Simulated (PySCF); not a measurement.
PySCF 2.14.0, MP2 (frozen core)/cc-pvdz: C[C@H]1[SiH2]C=N[SiH2][C@@H]1O, 19 atoms. The geometry is a generated start, not checked to be a minimum at this level.

- task = mp2
- basis = cc-pvdz
- two-electron scheme = exact four-centre integrals
- frozen core = true
- mf.init_guess = minao (default)
- mf.DIIS = CDIIS (default)
- mf.diis_space = 8 (default)
- mf.conv_tol = 1e-09 (default)
- basis functions (reference run) = 175

On 4 threads, 1 BLAS thread. Build: conda-forge: OpenMP (GNU), OpenBLAS with its own threads, libcint, Libxc. Single runs; times are not shown.

Values of mol.max_memory tried: 8000 MB, 4000 MB, 2000 MB, 1000 MB, 500 MB, 300 MB, 200 MB.

**Question.** Which of these memory settings still run, and by which path?

**Answer.** It runs down to 200 MB, the lowest tried, with the same result. At 8000 MB: SCF integrals in memory, transformation in memory. From 1000 MB down: direct SCF, transformation through a file.

```csv
mol.max_memory,path,peak memory
8000 MB,"SCF integrals in memory, transformation in memory",1.4 GiB
4000 MB,"SCF integrals in memory, transformation in memory",1.4 GiB
2000 MB,"SCF integrals in memory, transformation in memory",1.4 GiB
1000 MB,"direct SCF, transformation through a file",1.0 GiB
500 MB,"direct SCF, transformation through a file",1.0 GiB
300 MB,"direct SCF, transformation through a file",1.0 GiB
200 MB,"direct SCF, transformation through a file",1.0 GiB
```

Peak memory is the kernel's count for the largest process, libraries included and scratch files not. The peak passes the setting at 1000 MB, 500 MB, 300 MB, 200 MB: it is no hard cap. MP2's transformation through a file may take 2000 MB even at lower settings.
